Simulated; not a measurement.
Cost and result by functional for the surface energy of the (110) surface of rock-salt HfC in its 1x1 cell (cut with top plane C + Hf, bottom plane C + Hf), outermost plane spacing 1.64 Å in the ideal cut, in the program (plane waves, PAW). Single points on the PBE structure, on one kind of machine; costs are rough ratios of the slab run's core time (references not counted) to the cheapest single point. r2SCAN's cost holds its higher cutoff (500 against 420 eV). Differences are taken against r2SCAN for comparison alone: no measured value is at hand, so the table doesn't rank accuracy.

Model: 14-atom slab, C7Hf7, 9.9 Å thick at the start (thin: gaps and levels are the slab's own), 11x8x1 mesh, Fermi-Dirac 0.1 eV, dipole correction, all atoms relaxed; held to the start's symmetry, so lower structures may exist; no spin, no spin-orbit, no U. These notes are the PBE run's.

```csv
functional,relative cost,surface energy (J/m²),less r2SCAN (J/m²)
LDA,1,3.99,0.14
PBEsol,1,3.85,0.00
RPBE,1,3.36,-0.49
r2SCAN,2,3.85,0.00
PBE (the relaxed run's value),–,3.57,-0.28
```

The values span 0.63 J/m², while the single points' costs differ by a factor of roughly 2. Differences are of unrounded values.

The program is an electronic-structure code.
